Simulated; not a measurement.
A thermal frame of WS2 (2H layers), cell W32S64, with the crystal as the starting point [in the run: it stayed crystalline; mean temperature 293 K (target 300 K); density 7.73 g/cm³], from MD with PBE + D3(BJ) at 300 K. Computed with PBE + D3(BJ) (plane waves, PAW).

* **plane-wave cutoff**: 420 eV
* **k-points**: Γ only
* **Fermi-Dirac width**: 0.026 eV
* **spin**: not polarised; no spin-orbit coupling

A check of the k-sampling: on the last frame of the same run a denser mesh moved the PBE + D3(BJ) forces by 0.017 eV/Å rms, the static pressure by -0.45 GPa and the free energy by -19 meV/atom.

```xyz
96
Lattice="12.6312 0.0000 0.0000 0.0000 10.9916 0.0000 0.0000 0.0000 12.2764" Properties=species:S:1:pos:R:3:forces:R:3 pbc="T T T"
S     1.6385    1.0399    4.6351   0.060   0.151   0.065
S    -0.0407    1.8216   10.7836   0.686  -0.097  -0.669
S     0.0438    1.8777    7.5019  -0.486  -0.659   0.929
S     1.6506    0.9353    1.4432  -0.352   0.775   0.372
S     3.2386    3.6696    4.6930  -0.403   0.225  -1.039
S     1.4934    4.5860   10.7606   0.538  -0.668  -0.324
S     1.5397    4.6313    7.5954  -0.229  -0.350   0.174
S    -0.0347    3.7937    1.5492   0.595  -0.445  -0.325
W     1.6166    1.0128    9.1261  -0.477  -0.757   0.702
W     0.0580    1.9290    3.0510  -0.444  -0.279   0.463
W     3.0879    3.6433    9.1147   1.149   1.396   1.304
W     1.6166    4.6315    3.0919   0.284   0.394   0.710
S     1.7011    6.5401    4.6352  -0.730  -0.666  -0.083
S     0.0455    7.3346   10.8624  -0.149  -0.090  -1.043
S     0.0999    7.3374    7.6821  -0.975  -0.186   0.287
S     1.6390    6.3353    1.4465   0.215   1.500   0.684
S     3.2565    9.1519    4.7154  -0.346   0.416  -0.183
S     1.6588   10.1804   10.7603  -0.404   0.046  -0.010
S     1.6198   10.1528    7.6153   0.270  -0.591   0.351
S     0.1307    9.2274    1.4388   0.058   0.290   0.873
W     1.6190    6.3928    9.2304  -0.089   0.795   0.688
W     0.0967    7.4142    3.0245   0.342  -0.340   0.033
W     3.1964    9.1875    9.2570   0.757   0.697  -1.370
W     1.7309   10.2153    3.1145  -1.097  -1.615  -1.163
S     4.7623    0.9329    4.6166  -0.025   0.762   0.346
S     3.1131    1.9205   10.7566   0.383  -0.447   0.133
S     3.2876    1.8911    7.5990  -0.498  -1.053  -0.120
S     4.8158    0.9131    1.4520   0.004   0.360   0.875
S     6.3248    3.6580    4.6063   0.394   0.660   0.870
S     4.6863    4.5612   10.7175   0.255  -0.016  -0.141
S     4.7744    4.5496    7.6020  -0.324   0.850   0.359
S     3.1607    3.7929    1.5011   0.239  -0.986  -0.371
W     4.7432    0.8845    9.2923   1.010   1.435  -1.439
W     3.1956    1.8866    2.9982   0.508   0.339   0.818
W     6.3829    3.7048    9.1568  -0.676   0.350   1.068
W     4.7737    4.6172    3.0454   0.127  -0.837   0.758
S     4.7864    6.3800    4.6200   0.090   0.600   0.400
S     3.2213    7.4067   10.8125  -0.244  -0.838   0.055
S     3.2080    7.3212    7.7080  -0.058   0.403  -0.434
S     4.7960    6.3541    1.4759   0.009   1.289  -0.086
S     6.3964    9.1610    4.6892  -0.222   0.155  -0.263
S     4.8013   10.0959   10.8674  -0.143  -0.411  -0.437
S     4.8317   10.1118    7.5805  -0.416  -0.434   1.700
S     3.2545    9.2628    1.4995  -0.124  -0.629   0.482
W     4.7864    6.4479    9.2394   0.376  -0.715   0.134
W     3.2501    7.3768    3.0810  -0.242  -0.116  -1.439
W     6.3471    9.0938    9.2669   0.369   1.145  -0.533
W     4.7670   10.1091    3.1486   1.336  -0.283  -1.532
S     7.9826    0.9369    4.7079  -0.888  -0.302   0.077
S     6.4256    1.9809   10.7219  -0.528  -1.560   0.606
S     6.3297    1.8961    7.6463   0.010  -1.105   0.142
S     7.9274    0.9088    1.5650   0.508   0.213  -0.188
S     9.5301    3.8149    4.7377   0.083  -0.799  -0.242
S     7.9437    4.5961   10.8391   0.179  -0.978  -0.593
S     7.9748    4.5106    7.6419   0.071   0.807  -0.297
S     6.4303    3.6948    1.5719   0.032   0.273  -0.402
W     7.9565    0.9102    9.1760  -0.163   0.128   0.483
W     6.3873    1.8535    3.0909  -0.570  -0.831  -0.053
W     9.5454    3.6301    9.1943  -0.032   0.006   0.890
W     7.9776    4.6937    3.1753  -0.580  -0.314  -1.390
S     7.9943    6.5048    4.7216  -0.690   0.257  -0.471
S     6.4937    7.2718   10.8706  -1.817   0.376  -0.277
S     6.3579    7.3317    7.6488   0.065  -0.327   0.387
S     7.9527    6.5178    1.5108  -0.113  -0.579   0.562
S     9.6222    9.2173    4.6942  -0.266  -0.170  -0.363
S     7.9744   10.0323   10.7841  -0.218   0.484  -0.087
S     7.9677   10.0540    7.6870  -0.113  -0.574   0.178
S     6.3712    9.2176    1.5026  -0.195  -0.097   0.691
W     7.9300    6.3616    9.2675  -0.237   0.056  -1.199
W     6.3347    7.3737    3.0685   0.940  -0.466   0.362
W     9.5844    9.0786    9.2714  -1.714   0.370  -0.359
W     7.9977   10.0596    3.1100  -1.190   1.232   0.816
S    11.0185    0.9577    4.6146   1.416   0.029   0.351
S     9.5397    1.7256   10.7747  -0.148   0.690  -0.298
S     9.5650    1.7997    7.6088  -0.377  -0.096   0.184
S    11.1405    1.0026    1.4610  -0.803  -0.027   1.051
S    12.6381    3.8304    4.6545   0.685  -1.181   0.532
S    11.1357    4.5447   10.8343  -0.948  -0.032  -0.509
S    11.0584    4.5928    7.5410  -0.154   0.197   1.268
S     9.5149    3.7942    1.5312  -0.002  -0.566   1.060
W    11.1045    0.8443    9.1874   0.224   0.537  -0.460
W     9.4569    1.8837    3.1701   1.301   1.219  -2.364
W    12.5604    3.6155    9.1687   1.237   1.044  -0.330
W    11.1122    4.7231    3.1461  -1.024  -0.756  -0.475
S    11.1804    6.5781    4.6713  -0.207  -0.097  -0.107
S     9.3959    7.2921   10.8816   1.404  -0.121  -0.310
S     9.4161    7.2868    7.6845   1.021  -0.022  -0.048
S    11.1159    6.4201    1.5154  -0.161   1.100  -0.108
S    12.7655    9.2575    4.5896  -0.237  -0.129   0.343
S    11.1263   10.0332   10.7939   0.170   0.212   0.387
S    11.0847    9.9574    7.6773   0.398   0.489  -0.596
S     9.4800    9.2461    1.5278   1.095  -0.674  -0.524
W    11.0223    6.3729    9.2720   1.002   0.362  -0.595
W     9.5313    7.3987    3.0941   0.565   0.285   0.018
W    12.7062    9.1853    9.2311   0.196  -0.594   0.168
W    11.1418   10.1178    3.0512  -0.129   0.507  -0.543
```

| Item | Value |
|---|---|
| free energy on this k-sampling (the code's own zero, frozen cores included) | -390159.5 eV |
| static pressure (no kinetic part) | -1.22 GPa |
| rms force component | 0.667 eV/Å |
| largest force | 2.96 eV/Å on atom 82 |
| Kohn-Sham gap at the supercell's Γ point | 0.99 eV |
